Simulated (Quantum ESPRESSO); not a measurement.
Quantum ESPRESSO run on MnI₂ (P-3m1, 3 atoms in the cell): self-consistent single point.

Level of theory: PBEsol, spin-orbit coupling, PseudoDojo fully relativistic norm-conserving (PBESOL) pseudopotentials (plane waves; Quantum ESPRESSO).

```yaml
crystal:
  lattice:
    - [4.16858, 0.00000, 0.00000]
    - [-2.08429, 3.61010, 0.00000]
    - [0.00000, 0.00000, 7.14620]
  atoms:
    - { symbol: Mn, position: [0.00000, 0.00000, 0.00000], spin: 4.0 }
    - { symbol: I, position: [0.33333, 0.66667, 0.23089] }
    - { symbol: I, position: [0.66667, 0.33333, 0.76911] }
```
(The spins are starting values, not results. With one Mn in the cell, both runs are ferromagnetic; real MnI₂ orders at low temperature in a helix with no net moment, which this cell can't hold.)

Reference input (self-consistent single point, DFT, PBEsol, plane waves, PseudoDojo standard norm-conserving (PBESOL) pseudopotentials): ecutwfc = 100 Ry; occupations = smearing; smearing = fd; degauss = 0.0036749 Ry; nspin = 2; potentials = {Mn: Mn.upf, I: I.upf}; K_POINTS = automatic 5 5 3 0 0 0; conv_thr = 1e-09 Ry; mixing_beta = 0.4. This run's input differs from it in these lines:

```diff
@@ -16,4 +16,6 @@
    degauss = 0.0036749
-   nspin = 2
+   noncolin = .true.
+   lspinorb = .true.
    starting_magnetization(1) = 0.267
+   angle1(1) = 0.00
 /
```

Its files differ too (potentials: PseudoDojo fully relativistic norm-conserving (PBESOL)).

Output (repeated stretches shortened):

```
     Self-consistent Calculation

     iteration #  1     ecut=   100.00 Ry     beta= 0.40

     Threshold (ethr) on eigenvalues was too large:
     Diagonalizing with lowered threshold

     total energy              =    -269.41516217 Ry
     estimated scf accuracy    <       0.11427687 Ry

     total magnetization       =    -0.00    -0.00     4.89 Bohr mag/cell
     absolute magnetization    =     4.89 Bohr mag/cell

     iteration #  2     ecut=   100.00 Ry     beta= 0.40

     total energy              =    -269.44807230 Ry
     estimated scf accuracy    <       0.09163945 Ry

   [... lines left out ...]

 ==============================================================================

 ==============================================================================
     atom number    3 relative position :    0.5000   0.2887   1.3185
     charge :     4.647333  (integrated on a sphere of radius 0.289)
     magnetization :         -0.000000    0.000000    0.098509
     magnetization/charge:   -0.000000    0.000000    0.021197
     polar coord.: r, theta, phi [deg] :     0.098509    0.000000  360.000000

 ==============================================================================
     End of self-consistent calculation

     the Fermi energy is     4.9824 ev

!    total energy              =    -269.46796591 Ry
     estimated scf accuracy    <          2.8E-10 Ry
     smearing contrib. (-TS)   =      -0.00000053 Ry
     internal energy E=F+TS    =    -269.46796538 Ry

     total magnetization       =    -0.00     0.00     4.99 Bohr mag/cell
     absolute magnetization    =     4.99 Bohr mag/cell

     convergence has been achieved in  11 iterations

     Forces acting on atoms (cartesian axes, Ry/au):

     atom    1 type  1   force =     0.00000000    0.00000000    0.00000000
     atom    2 type  2   force =     0.00000000    0.00000000   -0.00898704
     atom    3 type  2   force =     0.00000000    0.00000000    0.00898704

     Total force =     0.012710     Total SCF correction =     0.000037

          total   stress  (Ry/bohr**3)                   (kbar)     P=      -17.00
  -0.00012720  -0.00000000   0.00000000          -18.71       -0.00        0.00
  -0.00000000  -0.00012720   0.00000000           -0.00      -18.71        0.00
   0.00000000   0.00000000  -0.00009238            0.00        0.00      -13.59

   JOB DONE.
```

The run converged in 11 iterations. Against the reference run the pressure hardly changes (-1.79 to -1.70 GPa), the largest force goes from 0.247 to 0.231 eV/Å, the gap on the mesh goes from 1.225 to 0.945 eV and the size of the net moment hardly changes (1.67 to 1.66 μB/atom).

The starting cell comes from a database of computed structures (which also holds hypothetical and non-ambient phases and stackings), without a prior relaxation at this level.

Cost on one core of a shared machine: roughly 3 min.
